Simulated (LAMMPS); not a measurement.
Consider a symmetric tilt boundary about [1-10] in Ni (fcc), boundary plane (552) of one grain on (-5-52) of the other (0 K).

Model: classical force field (static), pair style eam/alloy, file NiAlH_jea.eam.alloy (LAMMPS).

Starting crystal:

Ni is taken in the cubic space group Fm-3m (No. 225), the fcc (Cu type) structure, Pearson symbol cF4. Lattice parameters: a = b = c = 3.520 Å, α = β = γ = 90.00°. Ni on 4a has 12 Ni at 2.489 Å (cuboctahedral). (Neighbours: up to the widest gap in distance over summed covalent radii, below 1.35, at either atom.)

Predict the excess volume, the share of sites within 7 Å that bind Al by over 0.05 eV, the strongest segregation energy of Al (against a site inside a grain; negative favours the boundary).

excess volume: 0.35 Å; share of sites within 7 Å that bind Al by over 0.05 eV: 13 %; strongest segregation energy of Al (against a site inside a grain; negative favours the boundary): -0.15 eV.
